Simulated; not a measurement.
Consider Ga₂O₃ in the corundum structure (space group R-3c, No. 167).

```
CELL_PARAMETERS angstrom
      2.52897     1.46010     4.54140
     -2.52897     1.46010     4.54140
      0.00000    -2.92020     4.54140
ATOMIC_POSITIONS crystal
  Ga 0.35584 0.35584 0.35584
  Ga 0.14416 0.14416 0.14416
  Ga 0.64416 0.64416 0.64416
  Ga 0.85584 0.85584 0.85584
  O  0.55310 0.94690 0.25000
  O  0.25000 0.55310 0.94690
  O  0.94690 0.25000 0.55310
  O  0.44690 0.05310 0.75000
  O  0.75000 0.44690 0.05310
  O  0.05310 0.75000 0.44690
```

Cartesian axes are those of the cell as printed.

Calculations: PBE, spin-orbit coupling left out, earlier PAW set.

It is then changed as follows: tensor shear ε_xy = +0.74 % (engineering shear γ = 0.0148); the atoms relax in the strained cell.

Question: Predict the stress tensor and what it implies for the stiffness.

Answer: Stress of the strained cell less that of the base (GPa, compression positive):
```
   0.06   -1.41   -0.25
  -1.41    0.01   -0.01
  -0.25   -0.01    0.02
```

Then −Δσ/γ with γ = 2ε = 0.0148 gives relaxed-ion elastic constants: C66 ≈ 95 GPa.

Stability against distortions was not tested.
